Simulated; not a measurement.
Take SnO in the litharge type structure (space group P4/nmm, No. 129; layered, stacked along the Cartesian z axis) as the base.

```yaml
crystal:
  lattice:
    - [3.83710, 0.00000, 0.00000]
    - [0.00000, 3.83710, 0.00000]
    - [0.00000, 0.00000, 4.75861]
  atoms:
    - { symbol: Sn, position: [0.50000, 0.00000, 0.24344] }
    - { symbol: Sn, position: [0.00000, 0.50000, 0.75656] }
    - { symbol: O, position: [0.00000, 0.00000, 0.00000] }
    - { symbol: O, position: [0.50000, 0.50000, 0.00000] }
```

Cartesian axes are those of the cell as printed.

Method: PBE-D3(BJ) (PAW, scalar-relativistic without spin-orbit coupling).

One change was made to it. Results:

The band gap goes from zero to 0.18 eV; the pressure (mean of the normal stresses) goes from zero to -1.3 GPa; the shortest interatomic distance increases by 0.012 Å, from 2.241 Å to 2.253 Å.

### Question
What was done to the base? (Biaxial strain: the cell length along the plane normal is relaxed. Uniaxial strain: the other cell strains are held at zero. The atoms are relaxed in every case.)
A) biaxial strain +1.21 %, plane normal [001]
B) isotropic strain +5.69 %
C) biaxial strain −0.73 %, plane normal [001]
D) uniaxial strain ε_xx = −0.65 %
E) uniaxial strain ε_yy = +4.26 %

### Answer
A, biaxial strain +1.21 %, plane normal [001]. For comparison, the band gap in the other runs: biaxial strain −0.73 %, plane normal [001] gives zero; uniaxial strain ε_xx = −0.65 % gives zero; isotropic strain +5.69 % gives 1.14 eV; uniaxial strain ε_yy = +4.26 % gives 0.36 eV.

No symmetry-breaking start was tried, so stability is untested. No other phases were tried; the real material may already have changed phase under such loads. All final runs are without spin polarisation. Whether a small gap is open or closed can change with the level of theory.
